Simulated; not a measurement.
## A constructed model of the (0001) surface of hcp Co, ferromagnetic, from a spin-polarised start, a pseudomorphic layer of Mn in the host's stacking (bottom of the slab: a bare face, its two planes held)

Calculation: PBE (plane waves to 420 eV, PAW).

Set-up: 7 atoms, 12.4 Å thick at the start with caps and adatoms (thin: gaps and levels are the slab's own); mesh 17x17x1; 0.1 eV smearing; dipole correction on; 2 atoms held, the rest relaxed (the Mn layer moved in by 0.43 Å from its constructed start, which sets most of the energy released); symmetry of the start imposed; spin-polarised, the Mn moment started against those of Co and ending so (about -0.8 μB on Mn), with about 8.4 μB a cell; orders that need a larger cell were not tried, no spin-orbit, no U. In PBE it is, or lies within 0.01 eV a 1x1 cell of, the lowest of the 2 structures of its composition computed so far; subsurface sites and larger cells were not tried.

```
Quantity                                              Value
-----------------------------  ----------------------------
work function of the top face                       5.25 eV
energy released by relaxation                       0.31 eV
magnetic moment of the cell                         8.42 μB
cost                           very roughly 11 core-minutes
```
